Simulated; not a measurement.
# ZrC: transverse stress against strain

ZrC (rock salt, Fm-3m, 13.051 Å³/atom at rest, cube axes along x, y and z) under a strain ε along a cube axis (axis z), the other axes held. PBE in a plane-wave DFT program (PAW, default set), 420 eV, 21×21×21 Γ-centred mesh, Fermi-Dirac smearing 0.10 eV; ions are relaxed within the symmetry of each cell. Stress is positive for a compressed cell.

Here s stands for strain and y for stress xx.

| strain (%) | stress xx (GPa) |
|---|---|
| -1.50 | 1.61 |
| -1.00 | 1.06 |
| -0.50 | 0.52 |
| 0.00 | 0.00 |
| 0.50 | -0.51 |
| 1.00 | -1.02 |
| 1.50 | -1.51 |
| 3.00 | ? |

Problem. Fit y against s with a straight line, and predict the withheld value at s = 3.00.

Solution. Means: s 0, y 0.021. About the means, the sum of products is -7.2750 and the sum of squares of s is 7.0000; the slope is their ratio. Least squares gives y = 0.021 - 1.0393·s. Residuals (row less fit): 0.030, 0.000, -0.021, -0.021, -0.011, -0.002, 0.028; standard error 0.023 (degrees of freedom: 5). The slope gives the elastic constant C12 = 104 ± 0.9 GPa. At the withheld row, y = 0.021 - 1.0393 × 3.0 = -3.097 GPa. The calculation gives -2.92 GPa, 0.177 GPa above the prediction (3.9 % of the range of y in the table). The row lies outside the fitted rows, so this is an extrapolation. From the scatter of the fitted rows alone, a prediction at this place has a standard error of 0.036 GPa, so the miss is 4.9 times that.

One order more, fitted to all 13 runs of the series, follows each within 0.01, so the miss is the next term of a smooth law. In a metal these values are sensitive to mesh and smearing; energies are taken to zero smearing, stresses follow the free energy. Rows are the converged runs of the series near zero and its far end; series whose fitted rows scatter by over a few per cent of the range, as at a crossing or softening among them, aren't shown in this form. Most that stay on the fit to the last digits aren't either.
